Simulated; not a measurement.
**Effect of Sn interstitial (started 2.28 Å from the nearest host atom), symmetric start on SnSe**

Start from a 16-atom supercell of SnSe in the GeS type structure (space group Pnma, No. 62; a = 11.493 Å, b = 4.169 Å, c = 4.385 Å; layered, stacked along the Cartesian x axis) at its relaxed geometry.

It is then changed as follows: one Sn atom is added in an open site, starting 2.28 Å from the nearest host atom, atoms relaxed at fixed cell.

Method: PBE-D3(BJ) (PAW, no SOC). Γ-centred 2×4×4 mesh, Fermi–Dirac width 0.01 eV.

The pressure goes from zero to 4.8 GPa and the largest displacement of a host atom from its site in the perfect cell is 0.72 Å. The final site of the added atom is 4 Se at 2.69–3.01 Å and 3 Sn at 2.90–2.94 Å.

Final structure:

```
CELL_PARAMETERS angstrom
     11.49319     0.00000     0.00000
      0.00000     4.16897    -4.38450
      0.00000     4.16897     4.38450
ATOMIC_POSITIONS crystal
  Sn 0.07896 0.05086 0.16270
  Sn 0.07896 0.58730 0.69914
  Sn 0.43073 0.07662 0.67338
  Sn 0.38443 0.64861 0.10139
  Sn 0.87799 0.91961 0.83039
  Sn 0.87875 0.41936 0.33064
  Sn 0.61976 0.93661 0.32189
  Sn 0.61976 0.42811 0.81339
  Se 0.85979 0.88956 0.36834
  Se 0.85979 0.38166 0.86044
  Se 0.64462 0.88455 0.86545
  Se 0.64421 0.40045 0.34955
  Se 0.12376 0.03694 0.71306
  Se 0.14361 0.61657 0.13343
  Se 0.38018 0.11146 0.10425
  Se 0.38018 0.64575 0.63854
  Sn 0.24453 0.29931 0.45069
```

In so small a cell the defect repeats every few ångströms: this is an ordered compound, not a dilute defect. A case with no gap was solved on a k-mesh chosen for an insulator, which is coarse for it. The defect started on the symmetric site and kept its symmetry, so it may sit on a saddle. Seeded moments were not kept for Sn interstitial (started 2.28 Å from the nearest host atom). The defect cell is spin-polarised and ends with 0.0 μB. The D3 term's C6 switches between coordination references near this geometry, which can add small steps to energies.
